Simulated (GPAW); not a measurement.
```
CELL_PARAMETERS angstrom
      3.87702     0.00000     0.00000
     -1.93851     3.35759     0.00000
      0.00000     0.00000    17.17063
ATOMIC_POSITIONS crystal
  Ti 0.00246 0.99793 0.50295
  Te 0.31776 0.67139 0.59224
  Te 0.67978 0.33068 0.40481
```

Method of the run: PBE, GPAW PAW datasets PBE (gpaw-data 1.0.1) (plane waves; GPAW).

The set-up and first iterations of a GPAW log for a sheet of TiTe2 (3 atoms in the cell):

```
Input parameters:
  kpts: [5 5 1]
  maxiter: 150
  mode: {ecut: 850.0,
         name: pw}
  nbands: -9
  occupations: {name: methfessel-paxton,
                order: 0,
                width: 0.1}
  symmetry: {symmorphic: False,
             tolerance: 0.0005}
  xc: PBE

species:
  Ti:
    name: Titanium
    Z: 22.0
    valence: 12
    core: 10
    charge: 0.0
    file: Ti.PBE.gz

    # Using partial waves for Ti as LCAO basis

  Te:
    name: Tellurium
    Z: 52.0
    valence: 6
    core: 46
    charge: 0.0
    file: Te.PBE.gz

    # Using partial waves for Te as LCAO basis

Reference energy: -392805.381149  # eV

Spin-paired calculation

Convergence criteria:
 Maximum [total energy] change in last 3 cyles: 0.0005 eV / valence electron
 Maximum integral of absolute [dens]ity change: 0.0001 electrons / valence electron
 Maximum integral of absolute [eigenst]ate change: 4e-08 eV^2 / valence electron
 Maximum number of scf [iter]ations: 150

   [... lines left out ...]

Occupation numbers: Methfessel-Paxton:
  width: 0.1000  # eV
  order: 0

Eigensolver

Densities:
  Coarse grid: 27*27*120 grid
  Fine grid: 54*54*240 grid
  Total Charge: 0.000000

Density mixing:
  Method: separate
  Backend: pulay
  Linear mixing parameter: 0.05
  old densities: 5
  Damping of long wavelength oscillations: 50

Hamiltonian:
  XC and Coulomb potentials evaluated on a 54*54*240 grid
  External potential:
    NoExternalPotential

XC parameters: PBE with 2 nearest neighbor stencil

Number of atoms: 3
Number of atomic orbitals: 21
Number of bands in calculation: 21
Number of valence electrons: 24
Bands to converge: occupied

Density initialized from atomic densities
  21 bands from LCAO basis set

Atomic positions and initial magnetic moments

Positions:
   0 Ti     0.013544   -0.006940    8.635934    ( 0.0000,  0.0000,  0.0000)
   1 Te    -0.069548    2.254259   10.169203    ( 0.0000,  0.0000,  0.0000)
   2 Te     1.994510    1.110279    6.950808    ( 0.0000,  0.0000,  0.0000)

Unit cell:
           periodic     x           y           z      points  spacing
  1. axis:    yes    3.877017    0.000000    0.000000    27     0.1244
  2. axis:    yes   -1.938509    3.357595    0.000000    27     0.1244
  3. axis:    yes    0.000000    0.000000   17.170630   120     0.1431

  Lengths:   3.877017   3.877017  17.170630
  Angles:   90.000000  90.000000 120.000008

Effective grid spacing dv^(1/3) = 0.1367
     iter     time        total  log10-change:
                         energy   eigst   dens
iter:   1 --:--:--   -15.177750
iter:   2 --:--:--   -15.165302   -1.26  -1.24
iter:   3 --:--:--   -15.201777   -1.11  -1.26
iter:   4 --:--:--   -15.083360   -2.35  -1.53
iter:   5 --:--:--   -15.217489   -2.26  -1.62
iter:   6 --:--:--   -15.052269   -1.95  -1.53
iter:   7 --:--:--   -15.036511   -2.53  -1.96
iter:   8 --:--:--   -15.036455   -3.56  -2.44
iter:   9 --:--:--   -15.036338c  -3.60  -2.48
iter:  10 --:--:--   -15.036097c  -4.06  -2.98
iter:  11 --:--:--   -15.036094c  -4.57  -3.28
iter:  12 --:--:--   -15.036089c  -4.86  -3.30
```

**Question.** Will this run converge, and how will it end?

**Answer.** The run converged in 25 iterations. Its thresholds were met; that alone does not show that basis and mesh suffice. It ends on: free energy E − TS (from the program's reference atoms) -15.0419 eV; Fermi level (on the code's own zero) -0.80 eV; pressure averaged over the cell with its vacuum 0.45 GPa; largest force (vector length) 1.145 eV/Å. The log goes on:

```
iter:  13 --:--:--   -15.036094c  -4.97  -3.37
   [... 7 lines left out ...]
iter:  21 --:--:--   -15.036075c  -7.03  -3.63
iter:  22 --:--:--   -15.036075c  -7.00  -3.72
iter:  23 --:--:--   -15.036075c  -7.11  -3.79
iter:  24 --:--:--   -15.036075c  -7.37  -3.85
iter:  25 --:--:--   -15.036075c  -7.73c -4.02c
Converged after 25 iterations.

Dipole moment: (-0.280524, 0.140530, 0.023184) |e|*Ang

Energy contributions relative to reference atoms: (reference = -392805.381149)

Kinetic:        +27.271499
Potential:      -27.905397
External:        +0.000000
XC:             -14.748299
Entropy (-ST):   -0.011560
Local:           +0.351903
SIC:             +0.000000
--------------------------
Free energy:    -15.041855
Extrapolated:   -15.036075

Showing only first 2 kpts
 Kpt  Band  Eigenvalues  Occupancy
  0    10     -0.59835    0.00376
  0    11     -0.56736    0.00085
  0    12     -0.14658    0.00000
  0    13     -0.09666    0.00000

  1    10     -1.41971    2.00000
  1    11     -1.35669    2.00000
  1    12     -0.52194    0.00007
  1    13      0.36332    0.00000

Fermi level: -0.80326

No gap
No difference between direct/indirect transitions
Energy (eV): -15.036075

Forces in eV/Ang:
  0 Ti   -0.22425    0.10024   -0.69043
  1 Te    0.45505   -0.13949    1.04179
  2 Te   -0.23038    0.03892   -0.33772

Stress tensor:
     0.000111     0.002044    -0.004813
     0.002044     0.001074     0.001240
    -0.004813     0.001240    -0.009537
Stress (GPa, Voigt): [ 0.0177  0.1721 -1.5279  0.1987 -0.7711  0.3275]
```

For comparison: a first run was changed to give this one (atoms moved at random), and from it to this one the free energy rises by 4.2 meV/atom and the largest force goes from 0.874 to 1.145 eV/Å.

The starting cell was generated: these elements placed on a structure prototype, without a prior relaxation; it need not be a known phase or ordering of this composition. Its lattice was rescaled in the plane by a random factor within 2.5 % of one. For this run, on top of that: atoms moved at random. Spin-orbit coupling is off. Spin polarisation is off, so a magnetic state, if there is one, cannot be reached. Forces in this geometry exceed 1 eV/Å.

The run was DFT PBE, plane waves, GPAW PAW datasets PBE (gpaw-data 1.0.1). Main settings of its input:

mode: pw
ecut: 850 eV
xc: PBE
kpts: 5 5 1
mesh shift (steps): 0 0 0
occupations.name: methfessel-paxton
occupations.width: 0.1 eV
occupations.order: 0
nbands: -9
symmetry.symmorphic: false
symmetry.tolerance: 0.0005
maxiter: 150
